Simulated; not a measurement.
Input:

End structure of a slab of composition Al8(H2O5)3 (29 atoms a cell, 10.1 Å from the lowest to the highest atom), a constructed model, named by its composition alone, at the in-plane lattice given:

```
CELL_PARAMETERS angstrom
      4.80503     0.00000     0.00000
     -2.40251     4.16128     0.00000
      0.00000     0.00000    28.00000
ATOMIC_POSITIONS crystal
  Al 0.33333 0.66667 0.35399
  Al 0.66667 0.33333 0.42820
  Al 0.33333 0.66667 0.44713
  Al 0.00000 0.00000 0.36402
  Al 0.00000 0.00000 0.50587
  Al 0.33333 0.66667 0.58898
  Al 0.00000 0.00000 0.59902
  Al 0.66667 0.33333 0.52481
  O  0.67573 0.96349 0.31829
  O  0.03651 0.71224 0.31829
  O  0.28776 0.32427 0.31829
  O  0.36057 0.33333 0.47650
  O  0.64274 0.66604 0.39802
  O  0.66667 0.02723 0.47650
  O  0.33396 0.97670 0.39802
  O  0.97277 0.63943 0.47650
  O  0.02330 0.35726 0.39802
  O  0.04557 0.70318 0.63471
  O  0.31003 0.00063 0.55498
  O  0.29682 0.34240 0.63471
  O  0.99937 0.30940 0.55498
  O  0.65760 0.95443 0.63471
  O  0.69060 0.68997 0.55498
  H  0.69517 0.82127 0.29539
  H  0.17873 0.87390 0.29539
  H  0.12610 0.30483 0.29539
  H  0.20723 0.84539 0.65761
  H  0.15461 0.36184 0.65761
  H  0.63816 0.79277 0.65761
```

Slab: 29 atoms; k 6x6x1, smearing 0.025 eV, dipole-corrected; single point; on the structure that PBE left; no spin, no spin-orbit, no U.

**Question.** What is the computed highest filled level below the top vacuum level (r2SCAN, at the PBE geometry run with an electronic-structure code)?

**Answer.** 6.24 eV

**Question.** Predict the gap of the slab on its k-mesh from r2SCAN, at the PBE geometry.

**Answer.** 5.66 eV
